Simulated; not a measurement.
CdTe, thickness series

Consider CdTe in the zinc blende structure (space group F-43m, No. 216).

```yaml
crystal:
  lattice:
    - [0.00000, 3.30902, 3.30902]
    - [3.30902, 0.00000, 3.30902]
    - [3.30902, 3.30902, 0.00000]
  atoms:
    - { symbol: Te, position: [0.75000, 0.75000, 0.75000] }
    - { symbol: Cd, position: [0.00000, 0.00000, 0.00000] }
```

Cartesian axes are those of the cell as printed.

Free-standing slabs (2 atom(s) a layer) normal to [110] with 15 Å of vacuum; in-plane cell held at bulk. The single layer starts flat and is kept flat by symmetry, so it could not buckle; its atoms form separate zigzag Cd-Te chains.

Levels (PAW): PBE (420 eV, no spin-orbit coupling); r2SCAN (500 eV, without spin-orbit coupling).

The base cell above is that of PBE; each level relaxes its own structures.

```json
[
 {"case": "1 layer", "band gap, PBE": "1.44 eV", "band gap, r2SCAN": "1.79 eV"},
 {"case": "2 layers", "band gap, PBE": "1.94 eV", "band gap, r2SCAN": "2.38 eV"},
 {"case": "3 layers", "band gap, PBE": "1.47 eV", "band gap, r2SCAN": "1.91 eV"},
 {"case": "4 layers", "band gap, PBE": "1.39 eV", "band gap, r2SCAN": "___"},
 {"case": "5 layers", "band gap, PBE": "1.25 eV", "band gap, r2SCAN": "___"},
 {"case": "6 layers", "band gap, PBE": "1.16 eV", "band gap, r2SCAN": "___"},
 {"case": "7 layers", "band gap, PBE": "1.08 eV", "band gap, r2SCAN": "1.58 eV"}
]
```

**Question.** What belongs in the blanks?

**Answer.** 
- 4 layers, band gap, r2SCAN: 1.86 eV
- 5 layers, band gap, r2SCAN: 1.73 eV
- 6 layers, band gap, r2SCAN: 1.65 eV

PBE lies below r2SCAN in every row, by 0.35 eV to 0.50 eV. They disagree on the order of 4 layers and 1 layer.

Spin-orbit coupling, missing from the scalar runs, can matter with Te. No phonon test of stability was made.
